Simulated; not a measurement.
## PBE against PBEsol: TiC, biaxial strain +2.90 %, plane normal [111], relaxed out of plane

The parent structure is TiC in the rock salt structure (space group Fm-3m, No. 225; a = 4.333 Å; relaxed with 0.1 eV smearing). Axes: x, y, z lie along the cube axes.

(Cell as relaxed with PBE.)

Levels (PAW): PBE (420 eV, without spin-orbit coupling); PBEsol (420 eV, no spin-orbit coupling).

Each level relaxes its own structure.

| base | PBE | PBEsol |
|---|---|---|
| volume per atom | 10.17 Å³ | 9.89 Å³ |
| lattice parameter a | 4.333 Å | 4.293 Å |
| band gap | zero | zero |

It is then changed as follows: biaxial strain +2.90 %, plane normal [111], relaxed out of plane (Cartesian); in-plane vectors clamped, the third vector and the atoms free.

```json
[
 {"quantity": "pressure (mean of the normal stresses, compression positive)", "PBE": "-9.3 GPa", "PBEsol": "___"},
 {"quantity": "ratio −ε⊥/ε∥", "PBE": "0.58", "PBEsol": "___"}
]
```

What does PBEsol give?


- pressure (mean of the normal stresses, compression positive), PBEsol: -9.7 GPa
- ratio −ε⊥/ε∥, PBEsol: 0.61

PBE's pressure lies 0.4 GPa above PBEsol's; PBE's ratio −ε⊥/ε∥ lies 0.03 below PBEsol's. Neither level is exact; PBEsol is the comparison here, not a measurement.

No phonon test of stability was made. The base started in Pnma and relaxed to Fm-3m at this level. All final runs are without spin polarisation.
